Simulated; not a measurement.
This concerns the energy of the reaction as written. Reaction: 2 Se (P3₁21) + W (bcc) → cell A. The sign is products less reactants.

Cell A: a layer of WSe2 (P6₃/mmc), 3 atoms, hexagonal cell of 3.28 Å (9.3 Å²), symmetry P-6m2, 3.4 Å thick under 16 Å of vacuum, in-plane vectors held at the crystal's; planes from bottom to top: Se | W | Se; all atoms within 0.5 Å of the crystal's sites, so no reconstruction; spin state with PBE: run without spin, k-point mesh 10×10×1.
```xyz
3
Lattice="3.2791 0.0000 0.0000 -1.6395 2.8398 0.0000 0.0000 0.0000 19.1453" Properties=species:S:1:pos:R:3 pbc="T T T"
W      0.0000     0.0000     9.5727
Se     1.6395     0.9466    11.2597
Se     1.6395     0.9466     7.8857
```

Reference: Se (P3₁21), 3 atoms in the cell, k-point mesh 12×12×8 on the run's own vectors. Conventional cell: a = 4.0658 Å, b = 4.0658 Å, c = 5.1300 Å, α = 90.00°, β = 90.00°, γ = 120.00°.

Reference: W (bcc, Im-3m), 1 atom in the cell; spin state with PBE: run without spin, k-point mesh 26×26×26 on the run's own vectors. Conventional cell: a = b = c = 3.159 Å, α = β = γ = 90.00°.

All numbers come from an electronic-structure code, plane waves with PAW, its PAW set soft_1, cutoff 420 eV, 500 eV for r2SCAN. The structures are at rest with PBE+D3(BJ), within the held lattices; other levels are single points on them. HSE06 runs on coarser k-point meshes, mended by the PBE difference between the two meshes. Some cells are metallic or hold partly filled levels, where a hybrid on a coarse mesh is less sure. Neutral cells; Fermi-Dirac smearing of at most 0.10 eV in the solids, energies taken to zero width. The lattices are those relaxed with PBE+D3(BJ), so at other levels the solids can be strained, which adds to the spread. A dispersion term (D3(BJ), or D4 for r2SCAN) was computed beside these levels and is taken off wherever the name lacks it. No zero-point or thermal terms. The runs are scalar-relativistic, without spin-orbit coupling. The d electrons get no Hubbard U.

Problem. Give the value at the level PBE.

Solution. -1.73 eV, for 2 Se (P3₁21) + W (bcc) → cell A.

Problem. How does the value move with the functional?

Solution. 
| Functional | value (eV) | less PBE |
|---|---|---|
| PBE+D3(BJ) | -1.33 | 0.40 |
| r2SCAN | -1.86 | -0.13 |
| r2SCAN+D4 | -1.70 | 0.03 |
| HSE06 | -2.03 | -0.30 |

The levels span 0.70 eV, from HSE06 (-2.03) to PBE+D3(BJ) (-1.33).
